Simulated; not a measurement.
Cl on the 1x1 (100) surface of rock-salt TiC (cut with top plane C + Ti), one in a 2x2 cell, started at the site 'bridge C-Ti (span 2.2 Å)'

All values below come from r2SCAN, at the PBE geometry (plane waves to 500 eV, PAW).

Model: 33-atom slab, 6.6 Å thick at the start under the adsorbate (thin: gaps and levels are the slab's own), 5x5x1 mesh, Fermi-Dirac 0.1 eV, dipole correction, single point; on the structure that PBE left under its start's symmetry; no spin, no spin-orbit, no U, no dispersion correction. At the end it is bonded to Ti. In PBE it is, or lies within 0.03 eV of, the lowest of the starts that converged; the order may differ at this level.

```json
{
  "adsorption energy against ½ Cl2(g) at the same level": "-1.14 eV",
  "work_function_of_the_top_face": "6.58 eV",
  "change_of_the_work_function": "2.07 eV",
  "change_of_the_step_from_the_bottom_to_the_top_vacuum_level_against_the_clean_slab": "1.98 eV",
  "height of the binding atom over the mean of the host atoms within 0.3 Å of the top one": "2.484 Å",
  "nearest_host_atoms_of_the_binding_atom": "Ti at 2.30 Å, C at 3.30 Å, C at 3.30 Å",
  "note": "the adsorbate left its starting site by 1.1 Å",
  "cost": "very roughly 5 core-minutes"
}
```

A negative adsorption energy means that the adsorbate is more stable on the surface than in its reference.
